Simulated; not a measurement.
# Formation energies nitrides: HSE06 from PBE

Each is the energy of the compound less that of its elements in their usual solids (graphite, black P, α-B, solid Br, I and Hg) or diatomic gases, per atom. Values in eV/atom. Rows that turn metallic or change their spin order or moment between the two levels are left out.

Plane-wave PAW calculations with the program, its default PAW set, cutoff 420 eV. The structures are at rest with PBE; other levels are single points on them. HSE06 runs on coarser k-point meshes, mended by the PBE difference between the two meshes. Neutral cells; Fermi-Dirac smearing of at most 0.10 eV in the solids, energies taken to zero width. The lattices are those relaxed with PBE, so at other levels the solids can be strained, which adds to the spread. A dispersion term (D3(BJ), or D4 for r2SCAN) was computed beside these levels and is taken off wherever the name lacks it. No zero-point or thermal terms. No Hubbard U is applied. † marks rows with a model cell or a structure that isn't matched here to a measured phase.
- Rows 1, 3, 5 and 8 rest on elemental references that are metals (such as solid Al for AlN), where a hybrid on a coarse mesh is less sure. AlN and GaN themselves are gapped.

| system | spin state with PBE | PBE | HSE06 |
|---|---|---|---|
| 1. ScAl3N4 (P3m1) † | solids without spin | -1.37 | -1.50 |
| 2. Ge3N4 (Fd-3m) † | solids without spin | 0.10 | 0.04 |
| 3. NbAgN2 (R-3m) † | solids without spin | -0.32 | -0.37 |
| 4. SiN2 (Pa-3) † | solids without spin | -0.46 | -0.56 |
| 5. GaN (zinc blende) | solids without spin | -0.44 | -0.55 |
| 6. Si(GeN2)2 (spinel) † | solids without spin | -0.16 | ? |
| 7. Si3N4 (P6₃/m) | solids without spin | -1.06 | -1.19 |
| 8. AlN (wurtzite) | solids without spin | -1.37 | -1.51 |

Problem. Use a least-squares line through the complete rows, the HSE06 value on the PBE value, to estimate the missing value.

Solution. With x = the PBE value and y = the HSE06 value, the seven complete rows give Σx = -4.92, Σy = -5.64, Σx² = 5.3950, Σxy = 6.0071. The slope is b = (nΣxy − ΣxΣy)/(nΣx² − (Σx)²) = 1.055 and the intercept a = (Σy − bΣx)/n = -0.064 eV/atom. The fitted rows themselves scatter about the line by 0.02 eV/atom (root mean square; median size 0.01), most for row 3 (0.03). For row 6, x = -0.16 gives y = -0.064 + (1.055) × (-0.16) = -0.23 eV/atom. The run itself gives -0.24 eV/atom, so the line misses by 0.01 eV/atom.
